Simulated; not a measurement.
Take SrTe in the rock salt structure (space group Fm-3m, No. 225) as the base.

```
CELL_PARAMETERS angstrom
      0.00000     3.30333     3.30333
      3.30333     0.00000     3.30333
      3.30333     3.30333     0.00000
ATOMIC_POSITIONS crystal
  Sr 0.00000 0.00000 0.00000
  Te 0.50000 0.50000 0.50000
```

Cartesian axes are those of the cell as printed.

Method: Kohn–Sham DFT with the PBEsol functional, run with PAW and 420 eV plane waves, without spin-orbit coupling.

For the base:

The valence-band top at Γ comes out as 0.00, 0.00, 0.00 eV and the band gap is 1.57 eV.

Modification: the cell is stretched by 1.50 % along z with no lateral relaxation; the atoms relax in the strained cell.

Predict the new energy relative to the base, valence-band top at Γ, stress and band gap.

The energy increases by 2.0 meV/atom; the valence-band top at Γ (three highest levels, from the VBM) goes from 0.00, 0.00, 0.00 eV to 0.00, 0.00, -0.02 eV; the stress (xx, yy, zz, yz, xz, xy; compression positive) is (-0.15, -0.15, -1.17, 0.00, 0.00, 0.00) GPa; the band gap grows by 0.03 eV, from 1.57 eV to 1.60 eV.

With Te present, leaving out spin-orbit coupling can change the band edges. No phonon test of stability was made.
